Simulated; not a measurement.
Take Rh in the fcc (Cu type) structure (space group Fm-3m, No. 225; a = 3.7816 Å; relaxed with 0.1 eV smearing) as the base.

Structures relaxed with PBEsol (PAW; 420 eV plane waves; no spin-orbit coupling).

Base:

Simulated powder pattern, Mo Kα, λ = 0.71073 Å (kinematic, ideal powder, no thermal factors, no anomalous dispersion; the 10 strongest lines at most, above 2 %, up to 2θ = 40°):

```
2θ (°)  I/Imax (%)    hkl
------  ----------  -----
18.73          100  (111)
21.67           49  (200)
30.83           33  (220)
36.32           39  (311)
38.00           11  (222)
```

It is then changed as follows: the cell is scaled by 1.0150 in all directions; the atoms relax in the strained cell.

### Question
How do the reflections move or split?

### Answer

Simulated powder pattern, Mo Kα, λ = 0.71073 Å (kinematic, ideal powder, no thermal factors, no anomalous dispersion; the 10 strongest lines at most, above 2 %, up to 2θ = 40°):

```json
[
 {"2θ (°)": "18.46", "I/Imax (%)": "100", "hkl": "(111)"},
 {"2θ (°)": "21.34", "I/Imax (%)": "50", "hkl": "(200)"},
 {"2θ (°)": "30.36", "I/Imax (%)": "34", "hkl": "(220)"},
 {"2θ (°)": "35.76", "I/Imax (%)": "39", "hkl": "(311)"},
 {"2θ (°)": "37.41", "I/Imax (%)": "11", "hkl": "(222)"}
]
```

The indices refer to the base's conventional cell; one index is shown for lines that coincide.

Stability against distortions was not tested. The final runs are not spin-polarised. Rh lies near a magnetic instability that expansion can trigger; it was not tested.
